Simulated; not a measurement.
rock salt SnTe, (001) cell, strained to PbTe +3.0% (held in plane at the lattice of PbTe strained by +3 %): strain +5.56 and +5.56 % in plane, -0.52 % along the normal after relaxing. Symmetry held the atoms on the centred rock salt sites; a polar shift of Sn against Te, to which SnTe is prone under tension, was not tried.

```
CELL_PARAMETERS angstrom
      4.78465     0.00000     0.00000
      0.00000     4.78465     0.00000
      0.00000     0.00000     6.37685
ATOMIC_POSITIONS crystal
  Sn 0.00000 0.00000 0.00000
  Te 0.50000 0.50000 0.00000
  Sn 0.50000 0.50000 0.50000
  Te 0.00000 0.00000 0.50000
```

Methods: PBE (plane waves to 420 eV, PAW); r2SCAN (plane waves to 500 eV, PAW); PBE with spin-orbit coupling (plane waves to 420 eV, PAW); HSE06 (plane waves to 420 eV, PAW); HSE06 with spin-orbit coupling (plane waves to 420 eV, PAW). Geometries and values that name no level are of the first. Values not marked SOC have no spin–orbit coupling. Its k-point mesh 7×7×5, Fermi–Dirac width 0.01 eV. HSE06 ran on meshes of its own (4×4×3); its edges and gaps are taken over the mesh and over extra points off it, mostly where PBE has its edges.

All levels ran on one geometry.

| level | mesh | gap (eV) | valence edge over the mean potential (eV) | conduction edge (eV) |
|---|---|---|---|---|
| PBE | 7×7×5 | 0.19 | 0.40 | 0.59 |
| r2SCAN | 7×7×5 | 0.31 | 0.37 | 0.68 |
| HSE06 | 4×4×3 | (withheld) | (withheld) | (withheld) |
| PBE+SOC | 7×7×5 | under 0.05 | – | – |
| HSE06+SOC | 4×4×3 | (withheld) | (withheld) | (withheld) |

Fill in the missing entries.


- HSE06, gap (eV): 0.47
- HSE06, valence edge over the mean potential (eV): 0.24
- HSE06, conduction edge (eV): 0.72
- HSE06+SOC, gap (eV): 0.30
- HSE06+SOC, valence edge over the mean potential (eV): 0.30
- HSE06+SOC, conduction edge (eV): 0.60
